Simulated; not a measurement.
```xyz
14
Lattice="4.0516 0.0000 0.0000 -2.0258 3.5088 0.0000 0.0000 0.0000 23.1990" Properties=species:S:1:pos:R:3 pbc="T T T"
Zn     0.0000     0.0000     0.0033
Se     0.0000     0.0000     2.4909
Zn     0.0000     4.6783     3.3209
Se     0.0000     4.6783     5.8024
Zn     0.0000     2.3392     6.6308
Se     0.0000     2.3392     9.1130
Zn     0.0000     0.0000     9.9417
Se     0.0000     0.0000    12.4239
Zn     0.0000     4.6783    13.2523
Se     0.0000     4.6783    15.7342
Zn     0.0000     2.3392    16.5691
Se     0.0000     2.3392    19.0568
Zn     0.0000     4.6783    19.8864
Se     0.0000     4.6783    22.3675
```

All values below come from PBE (plane waves to 420 eV, PAW). Spin–orbit coupling is left out; PBE gaps are too small against experiment. Its k-point mesh 9×9×2, Fermi–Dirac width 0.01 eV.

### Question
Which polytype is this, and how does it compare with the cubic form?

### Answer
ZnSe 7H (hcccchc), stacking ACBACBC, hexagonality 29 %, space group P3m1 (a stacking that need not occur in nature); +1.3 meV/atom against 3C, layer spacing over a = 0.8180 (ideal 0.8165).
